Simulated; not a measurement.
# TiO2 (brookite, Pbca, No. 61): high-frequency dielectric constant by level of theory

No measured value is used here.

```tsv
level (code)	value	cell (Å³/atom)
LDA	7.11 ± 0.03	10.36
PBE	6.99 ± 0.03	10.98
PBEsol	7.07 ± 0.03	10.64
r²SCAN	6.37	10.72
```

For crystals that are not cubic the mean over three axes is given.  A ± on a computed value is a rough bar: the spread of its extrapolation, a floor set from checks against published values, or a statistical error. LDA, PBE, PBEsol, r²SCAN: the relaxation kept the start's symmetry, and the phonons at Γ show no imaginary mode in the relaxed cell. Each level is taken at its own relaxed cell. Cutoffs and k meshes differ between the levels. The program's density-functional and Hartree–Fock values are scalar-relativistic unless marked +SOC, with PAW data made under PBE.

The program is a quantum-chemistry and plane-wave code.
